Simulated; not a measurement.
# ZnSiP2: energy against strain

ZnSiP2 (chalcopyrite, I-42d, 18.267 Å³/atom at rest, c along z) under an equal strain ε in the (001) plane with the normal axis free, as in a coherent film. LDA in a plane-wave DFT program (PAW, default set), 420 eV, 9×9×9 Γ-centred mesh, Fermi-Dirac smearing 0.05 eV; ions are relaxed within the symmetry of each cell.

Here s stands for strain and y for E less E0.

| strain (%) | E less E0 (meV/atom) |
|---|---|
| -1.50 | 3.98 |
| -0.75 | 0.97 |
| 0.00 | 0.00 |
| 0.75 | 0.98 |
| 1.50 | 3.78 |
| 3.00 | ? |

Question: Using a parabola, estimate the missing y at s = 3.00 from the other rows, showing the fit.

Answer: Least squares gives y = 0.003 - 0.0520·s + 1.7232·s². Residuals (row less fit): 0.022, -0.041, -0.003, 0.047, -0.022; standard error 0.049 (degrees of freedom: 2). Twice the quadratic coefficient over the volume, 2 × 1.7232 meV × 10⁴ × 0.1602 / 18.267 Å³, is twice the biaxial elastic modulus of this plane = 302 ± 4 GPa. At the withheld row, y = 0.003 - 0.0520 × 3.00 + 1.7232 × 3.00² = 15.356 meV/atom. The calculation gives 14.48 meV/atom, 0.876 meV/atom below the prediction (6.0 % of the range of y in the table). The row lies outside the fitted rows, so this is an extrapolation. From the scatter of the fitted rows alone, a prediction at this place has a standard error of 0.202 meV/atom, so the miss is 4.3 times that.

One order more, fitted to all 9 runs of the series, follows each within 0.01, so the miss is the next term of a smooth law. Rows are the converged runs of the series near zero and its far end; series whose fitted rows scatter by over a few per cent of the range, as at a crossing or softening among them, aren't shown in this form. Most that stay on the fit to the last digits aren't either.
